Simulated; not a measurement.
## VBiO4: pressure series

Consider VBiO₄ (space group I4_1/a, No. 88; a = 5.166 Å, c = 11.779 Å).

Cell and atoms are relaxed at each pressure.

Levels (PAW, earlier PAW set): PBE (420 eV, spin-orbit coupling left out); r2SCAN (500 eV, no spin-orbit coupling).

The base cell above is that of PBE; each level relaxes its own structures.

```csv
case,"lattice parameter a, PBE","lattice parameter a, r2SCAN"
pressure −2 GPa,5.189 Å,?
pressure −1 GPa,5.177 Å,?
pressure 1.8 GPa,5.146 Å,5.104 Å
pressure 4.2 GPa,5.122 Å,5.081 Å
pressure 9 GPa,5.076 Å,?
pressure 18 GPa,5.005 Å,4.975 Å
pressure 30 GPa,4.931 Å,4.907 Å
pressure 45 GPa,4.862 Å,4.841 Å
pressure 60 GPa,4.810 Å,?
```

Problem. What belongs in the blanks?

Solution. 
- pressure −2 GPa, lattice parameter a, r2SCAN: 5.142 Å
- pressure −1 GPa, lattice parameter a, r2SCAN: 5.132 Å
- pressure 9 GPa, lattice parameter a, r2SCAN: 5.040 Å
- pressure 60 GPa, lattice parameter a, r2SCAN: 4.790 Å

PBE lies above r2SCAN in every row, by 0.020 Å to 0.047 Å. They put the cases in the same order.

Load acts through the strain it causes; cell and atoms are relaxed under it. Whether these cells are dynamically stable was not tested. No other phases were tried under pressure. Moments set on V at the start died away for the base, as expected for closed-shell V⁵⁺ (d⁰). The final runs are not spin-polarised.
